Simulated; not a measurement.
Base system: MgTe in the zinc blende structure (space group F-43m, No. 216; a = 6.368 Å). Axes: x, y, z lie along the cube axes.

Structures relaxed with LDA (PAW; 420 eV plane waves; spin-orbit coupling left out).

Base:

Simulated powder pattern, Co Kα, λ = 1.79026 Å (kinematic, ideal powder, no thermal factors, no anomalous dispersion; the 14 strongest lines at most, above 2 %, up to 2θ = 90°):

```json
[
 {"2θ (°)": "28.18", "I/Imax (%)": "100", "hkl": "(111)"},
 {"2θ (°)": "32.66", "I/Imax (%)": "31", "hkl": "(200)"},
 {"2θ (°)": "46.85", "I/Imax (%)": "53", "hkl": "(220)"},
 {"2θ (°)": "55.58", "I/Imax (%)": "46", "hkl": "(311)"},
 {"2θ (°)": "58.28", "I/Imax (%)": "8.0", "hkl": "(222)"},
 {"2θ (°)": "68.42", "I/Imax (%)": "8.7", "hkl": "(400)"},
 {"2θ (°)": "75.57", "I/Imax (%)": "19", "hkl": "(331)"},
 {"2θ (°)": "77.90", "I/Imax (%)": "11", "hkl": "(420)"},
 {"2θ (°)": "87.04", "I/Imax (%)": "19", "hkl": "(422)"}
]
```

One thing is altered: compressive biaxial strain of 2.00 % in the plane normal to [001], as in epitaxy on a mismatched substrate; the out-of-plane cell vector and the atoms relax.

Predict the new powder pattern.


Simulated powder pattern, Co Kα, λ = 1.79026 Å (kinematic, ideal powder, no thermal factors, no anomalous dispersion; the 14 strongest lines at most, above 2 %, up to 2θ = 90°):

```tsv
2θ (°)	d (Å)	I/Imax (%)	hkl
28.33	3.658	100	(111)
31.77	3.271	11	(020)
33.34	3.120	20	(200)
46.72	2.258	36	(220)
47.87	2.206	17	(202)
54.50	1.955	17	(131)
56.56	1.889	30	(311)
58.60	1.829	8.0	(222)
70.02	1.560	5.5	(400)
75.43	1.463	13	(331)
76.34	1.448	3.8	(240)
77.18	1.435	6.1	(313)
85.89	1.314	6.6	(242)
88.44	1.284	13	(422)
```

The indices refer to the base's conventional cell; one index is shown for lines that coincide. The space group is now I-4m2 (No. 119).

Whether these cells are dynamically stable was not tested.
